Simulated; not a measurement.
One hole is added to a 72-atom supercell of SnO₂ (P4_2/mnm) at the PBE lattice constants (nearest periodic image 9.7 Å away), Γ point only, in the program (plane waves, PAW). It is computed spread over the relaxed neutral cell, and relaxed from a start on O (neighbours pushed out by 0.15 Å). No finite-size correction and no spin-orbit coupling are applied, the total moment is held at 1 μB, one start was tried, and the states were not tested for lower ones.

| functional | E(relaxed) − E(spread) (eV) | largest site moment (μB) | sites sharing the spin | largest ionic move (Å) |
|---|---|---|---|---|
| PBE | 0.00 | 0.02 (O) | 49.4 | 0.00 |
| r2SCAN | 0.00 | 0.02 (O) | 49.8 | 0.00 |
| HSE06 | -0.01 | 0.80 (O) | 1.5 | 0.16 |

Which functionals keep a small polaron, and what does the comparison show?

PBE: the carrier spreads out and no small polaron survives. r2SCAN: the carrier spreads out and no small polaron survives. HSE06: a small polaron on one O survives, but it lies only 0.01 eV below the spread state. The missing finite-size correction can be larger than that, so whether the hole is truly self-trapped stays open. The semilocal self-interaction error favours the spread state; the hybrid's exact exchange removes part of it.

Processor time of the three steps on one machine, over the cheapest level (rough): PBE 1.0, r2SCAN 2.5, HSE06 15.

The program is a first-principles code.
